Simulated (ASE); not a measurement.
CoSi2 (fluorite type), cell Co32Si64, started from the crystal [in the run: it stayed crystalline; mean temperature 1226 K (target 1200 K)]; MD at a mean temperature of 1226 K and a mean pressure of 0.2 GPa, 3.0 ps sampled (in preparation the cell's shape was held).

Q: Predict the volume per atom; Si-Si-Si angle; Si-Co-Si angle; first peak of g(Co-Si); coordination of Co (bonds up to Co-Si 3.46 Å) from the machine-learned potential CHGNet 0.3.0 in ASE.

A: 
The volume per atom is 13.5 Å³ and the Si-Si-Si angle is mean 105°, spread 32°, most frequent near 88°. The Si-Co-Si angle is mean 101°, spread 33°, most frequent near 70° and the first peak of g(Co-Si) is 2.30 Å, height 5.5. The coordination of Co (bonds up to Co-Si 3.46 Å) is 8.00 (8-fold 100 %).
